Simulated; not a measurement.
Take BP in the zinc blende structure (space group F-43m, No. 216; a = 4.5366 Å) as the base.

The other end (x = 1) is AuB in the zinc blende structure (space group F-43m, No. 216; a hypothetical phase, not in the database extracts checked): 15.23 Å³/atom, gap zero; this end may not be an ambient phase.

Computed with r2SCAN (PAW; 500 eV plane waves; no SOC).

Au replaces a fraction x of P; each row is one arrangement (x, atoms in the cell, starting space group or random), fully relaxed.

One change was made to it. Results:

The mixing energy is -0.03 eV/atom (to 0.01 eV only: unlike meshes or grids) (against an end that may be hypothetical); the band gap changes from 1.41 eV to zero; the deviation of the volume from the linear (Vegard-type) interpolation is -6.5 %; the shortest interatomic distance drops by 0.234 Å (1.964 Å → 1.730 Å).

Question: What was done to the base?
A) x(Au) = 0.25, 8 atoms, Pmm2
B) x(Au) = 0.75, 8 atoms, Cm
C) x(Au) = 0.5, 4 atoms, R3m

Answer: B, x(Au) = 0.75, 8 atoms, Cm. For comparison, the mixing energy in the other runs: x(Au) = 0.5, 4 atoms, R3m gives +0.06 eV/atom; x(Au) = 0.25, 8 atoms, Pmm2 gives +0.11 eV/atom.

Each cell is one ordered arrangement of few atoms, which overstates ordering effects compared with a random alloy. Stability against distortions was not tested. All final runs are without spin polarisation. Under x(Au) = 0.75, 8 atoms, Cm the cell changed shape so far that it is another structure.
